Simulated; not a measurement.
The reference is BiB in the zinc blende structure (space group F-43m, No. 216; a hypothetical phase, not in the database extracts checked).

```
CELL_PARAMETERS angstrom
      0.00000     2.72781     2.72781
      2.72781     0.00000     2.72781
      2.72781     2.72781     0.00000
ATOMIC_POSITIONS crystal
  Bi 0.75000 0.75000 0.75000
  B  0.00000 0.00000 0.00000
```

Cartesian axes are those of the cell as printed.

Computed with PBEsol (PAW; 420 eV plane waves; no SOC).

Free-standing slabs (2 atom(s) a layer) normal to [110] with 15 Å of vacuum; in-plane cell held at bulk.

The bulk was cut to a slab of 3 layers, and its atoms were relaxed. Results:

The excess energy per area of both faces (slab less bulk energy over the cell's area: twice a surface energy) amounts to 1.89 J/m² (uncertain by up to 0.05 J/m²); the band gap becomes zero (base: 0.45 eV); the shortest interatomic distance shrinks by 0.0548 Å, from 2.362 Å to 2.308 Å.

For comparison, the shortest interatomic distance in the other runs: 4 layers gives 2.299 Å; 5 layers gives 2.293 Å; 6 layers gives 2.295 Å.

The excess energy carries the mismatch between the slab's and the bulk's meshes. With Bi present, leaving out spin-orbit coupling can change the band edges. Stability against distortions was not tested. All final runs are without spin polarisation. The zero or small gap of BiB can change with the level of theory.
